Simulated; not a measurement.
Given:

```
NbN
1.0
    0.00000     2.23086     2.20594
    2.20594     0.00000     2.20594
    2.20594     2.23086     0.00000
N Nb
1 1
Direct
  0.00000   0.00000   0.00000
  0.50000   0.50000   0.50000
```

No spin polarisation.

The values are results of r2SCAN/PAW, spin-orbit coupling left out, not measurements. k-mesh 23×23×23 (Γ-centred); smearing 0.1 eV (Fermi–Dirac).

**Question.** What band gap does the calculation give?

**Answer.** Zero.

**Question.** Estimate the pressure.

**Answer.** -3.4 GPa.

Each relaxation kept the symmetry of its starting cell; stability was not tested.
